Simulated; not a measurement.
Starting structure for Sn on the 1x1 (111) surface of fcc Ni, ferromagnetic, one in a 3x3 cell, started at the site 'hollow Ni-Ni-Ni over Ni at depth 2.0 Å'.

```
CELL_PARAMETERS angstrom
      7.46572     0.00000     0.00000
     -3.73286     6.46550     0.00000
      0.00000     0.00000    25.50000
ATOMIC_POSITIONS crystal
  Ni 0.11111 0.22222 0.38155
  Ni 0.11111 0.55556 0.38155
  Ni 0.11111 0.88889 0.38155
  Ni 0.44444 0.22222 0.38155
  Ni 0.44444 0.55556 0.38155
  Ni 0.44444 0.88889 0.38155
  Ni 0.77778 0.22222 0.38155
  Ni 0.77778 0.55556 0.38155
  Ni 0.77778 0.88889 0.38155
  Ni 0.22222 0.11111 0.46024
  Ni 0.22222 0.44444 0.46024
  Ni 0.22222 0.77778 0.46024
  Ni 0.55556 0.11111 0.46024
  Ni 0.55556 0.44444 0.46024
  Ni 0.55556 0.77778 0.46024
  Ni 0.88889 0.11111 0.46024
  Ni 0.88889 0.44444 0.46024
  Ni 0.88889 0.77778 0.46024
  Ni 0.00000 0.00000 0.53976
  Ni 0.00000 0.33333 0.53976
  Ni 0.00000 0.66667 0.53976
  Ni 0.33333 0.00000 0.53976
  Ni 0.33333 0.33333 0.53976
  Ni 0.33333 0.66667 0.53976
  Ni 0.66667 0.00000 0.53976
  Ni 0.66667 0.33333 0.53976
  Ni 0.66667 0.66667 0.53976
  Ni 0.11111 0.22222 0.61845
  Ni 0.11111 0.55556 0.61845
  Ni 0.11111 0.88889 0.61845
  Ni 0.44444 0.22222 0.61845
  Ni 0.44444 0.55556 0.61845
  Ni 0.44444 0.88889 0.61845
  Ni 0.77778 0.22222 0.61845
  Ni 0.77778 0.55556 0.61845
  Ni 0.77778 0.88889 0.61845
  Sn 0.33333 0.33333 0.70786
```

These are PBE (plane waves to 420 eV, PAW) values and carry that method's errors.

Model: 37-atom slab, 6.0 Å thick at the start under the adsorbate (thin: gaps and levels are the slab's own), 5x5x1 mesh, Fermi-Dirac 0.1 eV, dipole correction, 18 atoms held, the rest relaxed; held to the start's symmetry, so lower structures may exist; spin-polarised, no spin-orbit, no U, no dispersion correction. Held atoms (counted from 1): 1, 2, 3, 4, 5, 6, 7, 8, 9, 10, 11, 12, 13, 14, 15, 16, 17, 18.

Problem. Which atoms move most when this structure relaxes, how far, and what energy is gained?

Solution. the energy falls by 0.15 eV. The run ends with a moment of 23.0 μB a cell. At the end it is bonded to 3 Ni. In PBE it is, or lies within 0.03 eV of, the lowest of the starts that converged. Moves over a fifth of the largest (Å, atoms counted from 1):…

```
atom    Δx    Δy     Δz
----  ----  ----  -----
Sn37  0.00  0.00  -0.19
```

Path of the relaxation:

| step | E − E_final (eV) | largest force component (eV/Å) |
|---|---|---|
| 1 | 0.154 | 1.363 |
| 2 | 0.016 | 0.326 |
| 3 | 0.005 | 0.175 |
| 4 | 0.000 | 0.005 |
| 5 | 0.000 | 0.005 |
